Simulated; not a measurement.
The reference is SrO in the rock salt structure (space group Fm-3m, No. 225; a = 5.195 Å). Axes: x, y, z lie along the cube axes.

Method: PBE (PAW, no SOC).

For the base:

| Item | Value |
|---|---|
| Shortest interatomic distance | 2.597 Å |

It is then changed as follows: compressive biaxial strain of 0.50 % in the plane normal to [001], as in epitaxy on a mismatched substrate; the out-of-plane cell vector and the atoms relax.

Predict the new in-plane stress and shortest interatomic distance.

The mean in-plane stress (compression positive) is +0.9 GPa; the shortest interatomic distance decreases by 0.013 Å, from 2.597 Å to 2.584 Å.

No phonon test of stability was made.
